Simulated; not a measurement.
Point defect Ir vacancy + Ir vacancy in fcc Ir

Computed with PBE, PAW (plane waves to 420 eV). Cell and caveats: 32-site cell; 6×6×6 shifted k-points; start: the Ir site; Ir 2.74 Å away; no spin–orbit coupling; not converged in cell size; the relaxation kept the symmetry of the starting site; relaxed from one start, so a lower configuration may exist.

Neighbours after relaxation, in Å: of the emptied site: Ir 2.72, Ir 2.72, Ir 2.72, Ir 2.72, Ir 2.72, Ir 2.73, Ir 2.73, Ir 2.75 (the shell may go on); of the emptied site: Ir 2.72, Ir 2.72, Ir 2.72, Ir 2.72, Ir 2.72, Ir 2.73, Ir 2.73, Ir 2.75 (the shell may go on).

Formation energies E_f are those of the neutral cell. Chemical conditions: host crystal and elements as references (Δμ(Ir) = 0.00 eV; only phases computed here count, gases as isolated molecules at 0 K). Reference phases: Ir: fcc Ir.

The name describes the start; the neighbours show where the atoms ended.

```csv
charge,moment (μB),point group,largest move off a lattice site (Å),"E_f, host crystal and elements as references (eV)"
0,not spin-polarised,D2h,0.02,3.64
```

Point groups are those of the whole cell at tolerances of 0.03 and 0.1 Å ("near" where only the looser one holds); none is given for unsettled states.

All states together cost very roughly 30 core-minutes.
